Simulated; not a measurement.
Data:

End structure of the (113) surface of germanium, 1 pair of surface atoms bonded, Cl on both atoms of one pair (paired Ge at depth 0.0 Å) alone (bottom of the slab: built like the top, H on every dangling bond, free):

```yaml
crystal:
  lattice:
    - [8.14587, 0.00000, 0.00000]
    - [2.03647, 6.75420, 0.00000]
    - [0.00000, 0.00000, 30.50000]
  atoms:
    - { symbol: Ge, position: [0.08891, 0.01271, 0.31787] }
    - { symbol: Ge, position: [0.40193, 0.00701, 0.31709] }
    - { symbol: Ge, position: [0.40137, 0.35554, 0.32760] }
    - { symbol: Ge, position: [0.91904, 0.36277, 0.32829] }
    - { symbol: Ge, position: [0.13468, 0.47069, 0.37091] }
    - { symbol: Ge, position: [0.63751, 0.44226, 0.36744] }
    - { symbol: Ge, position: [0.53994, 0.80978, 0.38197] }
    - { symbol: Ge, position: [0.04902, 0.82905, 0.38469] }
    - { symbol: Ge, position: [0.27593, 0.91051, 0.42809] }
    - { symbol: Ge, position: [0.76792, 0.91179, 0.42438] }
    - { symbol: Ge, position: [0.68086, 0.27422, 0.43991] }
    - { symbol: Ge, position: [0.18146, 0.27681, 0.44043] }
    - { symbol: Ge, position: [0.40909, 0.36364, 0.48304] }
    - { symbol: Ge, position: [0.90909, 0.36364, 0.48304] }
    - { symbol: Ge, position: [0.81818, 0.72727, 0.49728] }
    - { symbol: Ge, position: [0.31818, 0.72727, 0.49728] }
    - { symbol: Ge, position: [0.54414, 0.81894, 0.54127] }
    - { symbol: Ge, position: [0.04606, 0.81779, 0.53992] }
    - { symbol: Ge, position: [0.94941, 0.18253, 0.55232] }
    - { symbol: Ge, position: [0.45951, 0.18331, 0.55540] }
    - { symbol: Ge, position: [0.68567, 0.28159, 0.59845] }
    - { symbol: Ge, position: [0.17769, 0.27168, 0.59361] }
    - { symbol: Ge, position: [0.07390, 0.62982, 0.61214] }
    - { symbol: Ge, position: [0.61760, 0.64707, 0.61562] }
    - { symbol: Ge, position: [0.83948, 0.69747, 0.67112] }
    - { symbol: Ge, position: [0.31173, 0.74821, 0.63914] }
    - { symbol: Ge, position: [0.12982, 0.08457, 0.66044] }
    - { symbol: Ge, position: [0.81641, 0.06509, 0.66246] }
    - { symbol: H, position: [0.04555, 0.92051, 0.27464] }
    - { symbol: H, position: [0.48365, 0.91982, 0.27268] }
    - { symbol: H, position: [0.37461, 0.46455, 0.28253] }
    - { symbol: H, position: [0.89159, 0.47264, 0.28334] }
    - { symbol: Cl, position: [0.21868, 0.20497, 0.71933] }
    - { symbol: Cl, position: [0.70449, 0.23545, 0.72165] }
```

Slab: 34 atoms, 14.4 Å thick at the start with caps and adatoms; k 4x4x1, smearing 0.025 eV, dipole-corrected; 4 atoms held, the rest relaxed; no symmetry held; no spin, no spin-orbit, no U. It is one candidate, not shown to be the stable structure of the face.

Q: Predict the gap of the slab on its k-mesh from PBE.

A: 0.29 eV

Q: Estimate the highest filled level below the top vacuum level that PBE returns for this input.

A: 5.80 eV
